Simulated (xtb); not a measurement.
xtb 6.7.1, GFN1-xTB: Zr(NEtMe)3(acac) (CC[N](C)[Zr]1([O]C(C)=CC(C)=[O]->1)([N](C)CC)[N](C)CC), 51 atoms. The geometry is a generated start, not checked to be a minimum at this level.

```
Property                                                                                                        Value
------------------------  -------------------------------------------------------------------------------------------
method                                                                                                       GFN1-xTB
--acc                                                                                                     1 (default)
--etemp (K)                                                                                             300 (default)
detailed input (--input)  none: ANC optimiser, Lindh (1995) Hessian, microcycle=20, maxdispl=1.0, hlow=0.01 (default)
basis functions                                                                                                   148
valence electrons                                                                                                 118
```

Charge 0 and multiplicity 1 are set for this test and not shown to be the ground state.

The structure is relaxed from this start with --opt LEVEL for the levels crude, sloppy, loose, lax, normal, tight, vtight, extreme, once each. Up to the end of the extreme run atoms move by at most 2.1 Å along an axis.

**Question.** Choose the cheapest level whose final energy lies within 20 meV of that of extreme.

**Answer.** loose: 42 cycles against 153, ending 10 meV above.

| level | cycles | energy above the extreme run (meV) | gradient norm (eV/Å) |
|---|---|---|---|
| crude | 10 | 190 | 0.51 |
| sloppy | 24 | 78 | 0.22 |
| loose | 42 | 10 | 0.13 |
| lax | 48 | 4.8 | 0.071 |
| normal | 56 | 2.2 | 0.014 |
| tight | 68 | 1.3 | 0.0059 |
| vtight | 125 | 0.047 | 0.0030 |
| extreme | 153 | — | 0.0012 |
